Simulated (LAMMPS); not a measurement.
Consider Si (diamond structure), 1728 atoms, at 1770 K and 0 GPa, heated as the crystal in molecular dynamics.

Computed with classical MD, pair style tersoff/mod/c, file Si.tersoff.modc, run in LAMMPS.

| Property | Value |
|---|---|
| state found | crystal; no diffusion seen in 30 ps (superheated: real silicon is liquid at this temperature, but a perfect crystal without surfaces can outlast so short a run) |
| density | 2.2867 ± 0.0005 g/cm³ |
| volume per atom | 20.395 ± 0.004 Å³ |
| enthalpy per atom | -4.123 ± 0.001 eV |
| first peak of g(r) | 2.36 Å, height 3.8 |
| coordination number | 4.00 (counted to 2.94 Å) |
| most common Si-Si-Si angle | in the 3° bin centred on 109.5° (mean of all 109°) |
| mean frequency of the velocity spectrum | 10.3 THz |
| cost | roughly 10 core-minutes |

Potential: file Si.tersoff.modc of the LAMMPS distribution.

Caution: enthalpy drifts during the constant-pressure average, though the structure shows no transition.

States go by the mean squared displacement: a species diffuses where it passes 1.5 Å², still rises and gives D over 1e-6 cm²/s; a crystal has left its structure where atoms lie 0.35 Å off their sites on average or a cubic box changes its shape by 3 %.

Errors shown are sampling errors alone.
